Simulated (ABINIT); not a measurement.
# Several settings converged on InBi (P4mm, 4 atoms in the cell)

```
InBi
1.0
    4.92555     0.00000     0.00000
    0.00000     4.92555     0.00000
    0.00000     0.00000     5.23795
In Bi
2 2
Cartesian
  2.46278   2.46278   0.00000
  0.00000   0.00000   0.00000
  2.46278   0.00000   1.93571
  0.00000   2.46278   3.35223
```

Base method: LDA (PW92), PAW (JTH v2.0 LDA PAW) (plane waves; ABINIT).

Base settings: pseudos = [In.LDA_PW-JTH.xml, Bi.LDA_PW-JTH.xml]; ecut = 40 Ry; pawecutdg = 80 Ry; pawxcdev = 0; occopt = 7; tsmear = 0.00367493 Ha; ngkpt = 3 3 3; nshiftk = 1; shiftk = 0 0 0; potentials = JTH v2.0 LDA PAW.

The count of work is k-points × plane waves × bands × iterations; it is no time. 

**The k-point mesh**

The second cell is the first with its lattice scaled by 0.98.

Only quantities that move along the ladder and can be compared are tabulated.

```csv
ngkpt,free energy less the last step's (meV/atom),energy of the compressed cell less the first (meV/atom),pressure (GPa),largest difference of a force vector from the last step's (eV/Å),count of work / last
1 1 1,1098.35,105.96,6.63,3.636,0.026
2 2 2,150.94,-18.96,-3.41,0.339,0.16
3 3 2,1.59,-35.09,-4.70,0.736,0.35
3 3 3,43.53,-24.79,-3.84,0.224,0.30
5 5 5,0.00,-26.51,-4.01,0.000,1.0
```

Coarsest ngkpt that holds the forces within 0.02 eV/Å: not settled: the last two steps still differ by 0.22 eV/Å, over half the tolerance, so the ladder does not show it.

Coarsest ngkpt that holds the pressure within 1 GPa of the last step, with all finer ones: 2 2 2, at 0.16 of the last step's count of work; the step before is off by 11 GPa.

Coarsest ngkpt that holds the free energy within 5 meV/atom: not settled: the last two steps still differ by 44 meV/atom, over half the tolerance, so the ladder does not show it.

**Shifted k-point meshes**

In this ladder: shiftk = 0.5 0.5 0.5.

Only quantities that move along the ladder and can be compared are tabulated.

| ngkpt | free energy less the last step's (meV/atom) | pressure (GPa) | largest difference of a force vector from the last step's (eV/Å) | count of work / last |
|---|---|---|---|---|
| 1 1 1 | -3204.30 | -23.52 | 1.007 | 0.015 |
| 2 2 2 | -139.51 | -4.89 | 0.033 | 0.042 |
| 3 3 3 | -1.69 | -3.70 | 0.300 | 0.21 |
| 6 6 6 | 0.00 | -4.00 | 0.000 | 1.0 |

Coarsest ngkpt that holds the forces within 0.02 eV/Å: not settled: the last two steps still differ by 0.30 eV/Å, over half the tolerance, so the ladder does not show it.

Coarsest ngkpt that holds the pressure within 1 GPa of the last step, with all finer ones: 2 2 2, at 0.042 of the last step's count of work; the step before is off by 20 GPa.

Coarsest ngkpt that holds the free energy within 5 meV/atom of the last step, with all finer ones: 3 3 3, at 0.21 of the last step's count of work; the step before is off by 140 meV/atom.

**The number of bands**

The mesh stays at the base's, so the ladder's end is converged at best in this setting alone.

Only quantities that move along the ladder and can be compared are tabulated.

| nband | free energy less the last step's (meV/atom) | largest difference of a force vector from the last step's (eV/Å) | count of work / last |
|---|---|---|---|
| 28 | 30.19 | 0.262 | 0.74 |
| 30 | 0.00 | 0.000 | 0.43 |
| 32 | 0.00 | 0.000 | 0.45 |
| 60 | 0.00 | 0.000 | 1.0 |

Coarsest nband that holds the free energy within 5 meV/atom of the last step, with all finer ones: 30, at 0.43 of the last step's count of work; the step before is off by 30 meV/atom.

Coarsest nband that holds the forces within 0.02 eV/Å of the last step, with all finer ones: 30, at 0.43 of the last step's count of work; the step before is off by 0.26 eV/Å.

On the base run: the starting cell comes from a database of computed structures (which also holds hypothetical and non-ambient phases and stackings), without a prior relaxation at this level. Its lattice was rescaled by up to half a per cent. One atom was moved a little off its site on purpose. In the base run, with a pressure of about -4 GPa the cell is away from its equilibrium volume at this level. Without a gap this mesh is coarse (it stands for a supercell whose shortest vector is 15 Å).
